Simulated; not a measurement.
## Convergence series on SiO2 (P4_2/mnm, 6 atoms in the cell)

```xyz
6
Lattice="4.2700 0.0000 0.0000 0.0000 4.2700 0.0000 0.0000 0.0000 2.7169" Properties=species:S:1:pos:R:3 pbc="T T T"
Si     2.1350     2.1350     1.3585
Si     0.0000     0.0000     0.0000
O      2.9598     2.9598     0.0000
O      1.3102     1.3102     0.0000
O      3.4452     0.8248     1.3585
O      0.8248     3.4452     1.3585
```

Computed with PBE0, default PAW files made with PBE (plane waves).

The starting cell comes from a database of computed structures (which also holds hypothetical and non-ambient phases and stackings), without a prior relaxation at this level. Its lattice was rescaled by a random factor within 2.5 % of one. In the base run, with a pressure of about -19 GPa the cell is away from its equilibrium volume at this level. The program's pressure includes its estimate of the finite-basis (Pulay) stress.

Held fixed: basis.ecutwfc = 30.9 Ry; hamiltonian.xc = pbe0; hamiltonian.pseudopotentials = {kind: paw} (the program's default PAW files); scf.occupations.method = fixed.

ΔF is the free energy per atom less that of the last row (6 6 10).

```json
[
 {"kpoints.mp_grid.grid": "3 3 5", "ΔF (meV/atom)": "0.43", "pressure (GPa)": "-18.72", "largest force (eV/Å)": "0.340", "gap on the mesh (eV)": "7.397", "k-points": "9"},
 {"kpoints.mp_grid.grid": "4 4 6", "ΔF (meV/atom)": "0.01", "pressure (GPa)": "-18.71", "largest force (eV/Å)": "0.340", "gap on the mesh (eV)": "7.394", "k-points": "24"},
 {"kpoints.mp_grid.grid": "4 4 7", "ΔF (meV/atom)": "-0.04", "pressure (GPa)": "-18.71", "largest force (eV/Å)": "0.340", "gap on the mesh (eV)": "7.393", "k-points": "24"},
 {"kpoints.mp_grid.grid": "5 5 8", "ΔF (meV/atom)": "0.02", "pressure (GPa)": "-18.71", "largest force (eV/Å)": "0.341", "gap on the mesh (eV)": "7.392", "k-points": "30"},
 {"kpoints.mp_grid.grid": "6 6 10", "ΔF (meV/atom)": "0.00", "pressure (GPa)": "-18.71", "largest force (eV/Å)": "0.340", "gap on the mesh (eV)": "7.392", "k-points": "60"}
]
```

Pressure within 0.2 GPa of the last row: from kpoints.mp_grid.grid = 3 3 5 on, the coarsest one. The value it settles on is -18.7 GPa at this level of theory and with the other settings as held.

Largest force within 0.01 eV/Å of the last row: from kpoints.mp_grid.grid = 3 3 5 on, the coarsest one. The value it settles on is 0.340 eV/Å at this level of theory and with the other settings as held.

Gaps are taken between levels on the mesh.

Keys are those of the program.
